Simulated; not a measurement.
A structure of Si 10H (hcchhhhhcc) (a stacking that need not occur in nature) off equilibrium:

```yaml
crystal:
  lattice:
    - [3.86787, 0.00000, 0.00000]
    - [-1.93394, 3.34968, 0.00000]
    - [0.00000, 0.00000, 31.58106]
  atoms:
    - { symbol: Si, position: [0.00000, 0.00000, 0.00000] }
    - { symbol: Si, position: [0.00000, 0.00000, 0.07500] }
    - { symbol: Si, position: [0.66667, 0.33333, 0.10000] }
    - { symbol: Si, position: [0.66667, 0.33333, 0.17500] }
    - { symbol: Si, position: [0.33333, 0.66667, 0.20000] }
    - { symbol: Si, position: [0.33333, 0.66667, 0.27500] }
    - { symbol: Si, position: [0.00000, 0.00000, 0.30000] }
    - { symbol: Si, position: [0.00000, 0.00000, 0.37500] }
    - { symbol: Si, position: [0.33333, 0.66667, 0.40000] }
    - { symbol: Si, position: [0.33333, 0.66667, 0.47500] }
    - { symbol: Si, position: [0.00000, 0.00000, 0.50000] }
    - { symbol: Si, position: [0.00000, 0.00000, 0.57500] }
    - { symbol: Si, position: [0.33333, 0.66667, 0.60000] }
    - { symbol: Si, position: [0.33333, 0.66667, 0.67500] }
    - { symbol: Si, position: [0.00000, 0.00000, 0.70000] }
    - { symbol: Si, position: [0.00000, 0.00000, 0.77500] }
    - { symbol: Si, position: [0.33333, 0.66667, 0.80000] }
    - { symbol: Si, position: [0.33333, 0.66667, 0.87500] }
    - { symbol: Si, position: [0.66667, 0.33333, 0.90000] }
    - { symbol: Si, position: [0.66667, 0.33333, 0.97500] }
```

All values below come from PBE (plane waves to 420 eV, PAW). No spin–orbit coupling. Its k-point mesh 9×9×2, Fermi–Dirac width 0.01 eV.

Problem. What forces act on the atoms (eV/Å, in the order given), and what is the pressure?

Solution. 
```
atom     Fx     Fy      Fz
----  -----  -----  ------
Si1   0.000  0.000  -0.124
Si2   0.000  0.000   0.124
Si3   0.000  0.000   0.048
Si4   0.000  0.000  -0.004
Si5   0.000  0.000   0.000
Si6   0.000  0.000  -0.050
Si7   0.000  0.000  -0.108
Si8   0.000  0.000   0.068
Si9   0.000  0.000  -0.054
Si10  0.000  0.000   0.050
Si11  0.000  0.000  -0.055
Si12  0.000  0.000   0.055
Si13  0.000  0.000  -0.050
Si14  0.000  0.000   0.054
Si15  0.000  0.000  -0.068
Si16  0.000  0.000   0.108
Si17  0.000  0.000   0.050
Si18  0.000  0.000   0.000
Si19  0.000  0.000   0.004
Si20  0.000  0.000  -0.048
```

Pressure: -0.06 GPa.
